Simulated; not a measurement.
Pressure series in LiNbO3

The reference is LiNbO3 (space group R3c, No. 161; a = 5.190 Å, c = 14.016 Å (hexagonal axes)).

Cell and atoms are relaxed at each pressure.

Calculations: unnamed code, PBE, PAW, cutoff 420 eV, no SOC.

```csv
change,volume per atom,gap character
base,10.90 Å³,"indirect, k = (0.125, 0.125, 0.125) in the run's primitive reciprocal basis → S₀"
pressure 0.9 GPa,10.80 Å³,"indirect, k = (0.125, 0.125, 0.125) in the run's primitive reciprocal basis → S₀"
pressure 22.5 GPa,9.36 Å³,"indirect, k = (0, 1/4, -1/4) in the run's primitive reciprocal basis → S₀"
pressure 30 GPa,9.02 Å³,"indirect, k = (0, 1/4, -1/4) in the run's primitive reciprocal basis → Γ–S₀ (87 % along)"
```

Load acts through the strain it causes; cell and atoms are relaxed under it. Stability against distortions was not tested. No other phases were tried under pressure.
